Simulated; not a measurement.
System: Si(111):H with two OH, 3 bilayers in a 11.5 x 6.6 Å surface cell, sampled on 1x2x1. Geometries come from PBE-D3(BJ) (plane waves to 420 eV, PAW). The slab states were run without spin polarisation. Energies are electronic; tops by NEB or saddle search, between relaxed ends that need not be the lowest states, on an unconverged cell and mesh. The program's default check of the saddle order raised no doubt, which doesn't prove first order.

Consider this step: BCl3 exchanges a ligand with a surface O-H group and HCl forms.

The other functionals are single points on the PBE-D3(BJ) start, top and end, without a dispersion term unless named (r2SCAN at 500 eV).

| functional | barrier (eV) | reaction energy (eV) |
|---|---|---|
| PBE-D3(BJ) | 0.40 | -0.28 |
| PBE | 0.40 | -0.42 |
| RPBE | 0.42 | -0.67 |
| PBEsol | 0.39 | -0.13 |
| LDA | 0.38 | 0.07 |
| r2SCAN | 0.42 | -0.35 |
| PBE-D3(BJ), denser k mesh | … | … |
| PBE, unshifted mesh | 0.40 | -0.42 |
| HSE06, unshifted mesh | … | -0.38 |

Task: Fill in the missing entries.

Result: 
- PBE-D3(BJ), denser k mesh, barrier (eV): 0.41
- PBE-D3(BJ), denser k mesh, reaction energy (eV): -0.31
- HSE06, unshifted mesh, barrier (eV): 0.44
